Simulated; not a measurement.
**TiSe2 (1×1) on PtS2 (1×1), started at antiparallel, shifted by (2/3,1/3) (PtS2 octahedral (1T); TiSe2 octahedral (1T); facing atoms over hollows or bridges; layers strained to one cell)**

These are PBE+D3(BJ) (plane waves to 420 eV, PAW) values and carry that method's errors. No spin–orbit coupling; the runs are not spin-polarised. The 1×1 cell leaves out the charge-density wave of TiSe2, which is metallic here. Its k-point mesh 15×15×1, Fermi–Dirac width 0.05 eV. A dipole correction is on.

| Item | Value |
|---|---|
| gap between facing atomic planes | 2.83 Å |
| step of the vacuum level across the stack (top less bottom) | +0.05 eV |
| in-plane strain of TiSe2 against the same sheet relaxed alone | +1.7 % |
| interaction energy of the frozen layers | -29.3 meV/Å² |
| interaction energy without the D3 term at this geometry | +4.9 meV/Å² |
| work functions of the lower and upper faces | 5.33 and 5.38 eV |
| electron and hole barriers of PtS2, by shifting the isolated sheet's edges rigidly with the potential inside it | 0.82 and 1.04 eV |
| work function of the isolated TiSe2 layer (frozen as in the stack), on the face that meets PtS2 | 5.32 eV |
| electron barrier by the Schottky–Mott rule, from the layers frozen as in the stack | 0.83 eV |

```yaml
crystal:
  lattice:
    - [3.54132, 0.00000, 0.00000]
    - [-1.77066, 3.06688, 0.00000]
    - [0.00000, 0.00000, 26.66000]
  atoms:
    - { symbol: S, position: [0.66667, 0.33333, 0.34235] }
    - { symbol: Pt, position: [0.00000, 0.00000, 0.38897] }
    - { symbol: S, position: [0.33333, 0.66667, 0.43537] }
    - { symbol: Se, position: [0.00000, 0.00000, 0.54154] }
    - { symbol: Ti, position: [0.66667, 0.33333, 0.59891] }
    - { symbol: Se, position: [0.33333, 0.66667, 0.65686] }
```
